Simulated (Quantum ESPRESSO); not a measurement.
A self-consistent single point of BaSr₃ (Fm-3m, 4 atoms in the cell) with Quantum ESPRESSO

Method: PBEsol, PseudoDojo standard norm-conserving (PBESOL) pseudopotentials (plane waves; Quantum ESPRESSO).

Input as run:

```fortran
&control
   calculation = 'scf',
   outdir = './tmp',
   pseudo_dir = './',
   tprnfor = .true.,
   tstress = .true.,
/
&system
   ibrav = 0,
   nat = 4,
   ntyp = 2,
   ecutwfc = 70,
   occupations = 'smearing',
   smearing = 'fermi-dirac',
   degauss = 0.0073499,
/
&electrons
   conv_thr = 1e-10,
   mixing_beta = 0.4,
/
ATOMIC_SPECIES
Ba   137.3270  Ba.upf
Sr    87.6200  Sr.upf
ATOMIC_POSITIONS crystal
Ba    0.0000000000    0.0000000000    0.0000000000
Sr    0.2500000000    0.2500000000    0.2500000000
Sr    0.7500000000    0.7500000000    0.7500000000
Sr    0.5000000000    0.5000000000    0.5000000000
K_POINTS automatic
8 8 8  0 0 0
CELL_PARAMETERS angstrom
   0.0000000000     4.8335920000     4.8335920000
   4.8335920000     0.0000000000     4.8335920000
   4.8335920000     4.8335920000     0.0000000000
```

Log, with long lists cut:

```
     Message from routine setup:
     using ibrav=0 with symmetry is DISCOURAGED, use correct ibrav instead
     G-vector sticks info
     --------------------
     sticks:   dense  smooth     PW     G-vecs:    dense   smooth      PW
     Sum        3217    3217    889               120501   120501   17477

     bravais-lattice index     =            0
     lattice parameter (alat)  =      12.9177  a.u.
     unit-cell volume          =    1524.1811 (a.u.)^3
     number of atoms/cell      =            4
     number of atomic types    =            2
     number of electrons       =        40.00
     number of Kohn-Sham states=           24
     kinetic-energy cutoff     =      70.0000  Ry
     charge density cutoff     =     280.0000  Ry
     scf convergence threshold =      1.0E-10
     mixing beta               =       0.4000
     number of iterations used =            8  plain     mixing
     Exchange-correlation= PBESOL
                           (   1   4  10   8   0   0   0)

     crystal axes: (cart. coord. in units of alat)
               a(1) = (   0.000000   0.707107   0.707107 )
               a(2) = (   0.707107   0.000000   0.707107 )
               a(3) = (   0.707107   0.707107   0.000000 )

     reciprocal axes: (cart. coord. in units 2 pi/alat)
               b(1) = ( -0.707107  0.707107  0.707107 )
               b(2) = (  0.707107 -0.707107  0.707107 )
               b(3) = (  0.707107  0.707107 -0.707107 )

     ./Ba.upf
     Pseudo is Norm-conserving + core correction, Zval = 10.0
     Using radial grid of 1938 points,  8 beta functions with:

     ./Sr.upf
     Pseudo is Norm-conserving + core correction, Zval = 10.0
     Using radial grid of 1834 points,  6 beta functions with:

     atomic species   valence    mass     pseudopotential
     Ba               10.00   137.32700     Ba( 1.00)
     Sr               10.00    87.62000     Sr( 1.00)

     48 Sym. Ops., with inversion, found

   Cartesian axes

     site n.     atom                  positions (alat units)
         1        Ba     tau(   1) = (   0.0000000   0.0000000   0.0000000  )
         2        Sr     tau(   2) = (   0.3535534   0.3535534   0.3535534  )
         3        Sr     tau(   3) = (   1.0606602   1.0606602   1.0606602  )
         4        Sr     tau(   4) = (   0.7071068   0.7071068   0.7071068  )

     number of k points=    29  Fermi-Dirac smearing, width (Ry)=  0.0073
                       cart. coord. in units 2pi/alat
        k(    1) = (   0.0000000   0.0000000   0.0000000), wk =   0.0039062
        k(    2) = (   0.0883883   0.0883883  -0.0883883), wk =   0.0312500
        k(    3) = (   0.1767767   0.1767767  -0.1767767), wk =   0.0312500
   [... 26 lines left out ...]

     Dense  grid:   120501 G-vectors     FFT dimensions: (  72,  72,  72)

     Initial potential from superposition of free atoms

     starting charge      39.9614, renormalised to      40.0000

     Self-consistent Calculation

     iteration #  1     ecut=    70.00 Ry     beta= 0.40
     Davidson diagonalization with overlap
     ethr =  1.00E-02,  avg # of iterations =  5.4

     Threshold (ethr) on eigenvalues was too large:
     Diagonalizing with lowered threshold

     Davidson diagonalization with overlap
     c_bands:  1 eigenvalues not converged
     ethr =  2.58E-05,  avg # of iterations = 12.3

     total energy              =    -261.20447862 Ry
     estimated scf accuracy    <       0.01215565 Ry

     iteration #  2     ecut=    70.00 Ry     beta= 0.40
     Davidson diagonalization with overlap
     ethr =  3.04E-05,  avg # of iterations =  5.6

     total energy              =    -261.20648331 Ry
     estimated scf accuracy    <       0.00141913 Ry

     iteration #  3     ecut=    70.00 Ry     beta= 0.40
     Davidson diagonalization with overlap
     c_bands:  1 eigenvalues not converged
     ethr =  3.55E-06,  avg # of iterations =  7.5

     total energy              =    -261.20715023 Ry
     estimated scf accuracy    <       0.00042065 Ry

   [... 9 blocks of this kind left out ...]

     iteration # 13     ecut=    70.00 Ry     beta= 0.40
     Davidson diagonalization with overlap
     ethr =  4.59E-13,  avg # of iterations =  5.5

     total energy              =    -261.20721556 Ry
     estimated scf accuracy    <          1.3E-10 Ry

     iteration # 14     ecut=    70.00 Ry     beta= 0.40
     Davidson diagonalization with overlap
     ethr =  3.29E-13,  avg # of iterations =  4.4

     End of self-consistent calculation

          k = 0.0000 0.0000 0.0000 ( 15065 PWs)   bands (ev):

   -31.2139 -31.2090 -31.1829 -23.4875 -13.2333 -13.2333 -13.2333 -13.2175
   -13.2175 -13.2175 -13.1392 -13.1392 -13.1392  -8.6537  -8.6537  -8.6537
     1.8681   5.0526   5.0526   5.4550   5.4550   5.4550   5.9295   5.9295

          k = 0.0884 0.0884-0.0884 ( 15079 PWs)   bands (ev):

   -31.2136 -31.2091 -31.1832 -23.4875 -13.2387 -13.2369 -13.2369 -13.2148
   -13.2148 -13.2097 -13.1418 -13.1385 -13.1385  -8.6545  -8.6536  -8.6536
     1.9718   5.0883   5.0883   5.2380   5.4801   5.4801   5.7478   5.9509

   [... 27 blocks of this kind left out ...]

     the Fermi energy is     5.2901 ev

!    total energy              =    -261.20721557 Ry
     estimated scf accuracy    <          8.5E-12 Ry
     smearing contrib. (-TS)   =      -0.01380242 Ry
     internal energy E=F+TS    =    -261.19341314 Ry

     The total energy is F=E-TS. E is the sum of the following terms:
     one-electron contribution =     -89.43115501 Ry
     hartree contribution      =      50.05213320 Ry
     xc contribution           =     -62.44641764 Ry
     ewald contribution        =    -159.36797368 Ry

     convergence has been achieved in  14 iterations

     Forces acting on atoms (cartesian axes, Ry/au):

     atom    1 type  1   force =    -0.00000000    0.00000000   -0.00000000
   [... zero for the other atoms too ...]

     Total force =     0.000000     Total SCF correction =     0.000000

          total   stress  (Ry/bohr**3)                   (kbar)     P=       -6.34
  -0.00004309  -0.00000000  -0.00000000           -6.34       -0.00       -0.00
  -0.00000000  -0.00004309  -0.00000000           -0.00       -6.34       -0.00
  -0.00000000  -0.00000000  -0.00004309           -0.00       -0.00       -6.34

   JOB DONE.
```

The run converged in 14 iterations.

The starting cell comes from a database of computed structures (which also holds hypothetical and non-ambient phases and stackings), without a prior relaxation at this level. Its lattice was rescaled by a random factor within 2.5 % of one.

Cost on one core of a shared machine: roughly 10 min.
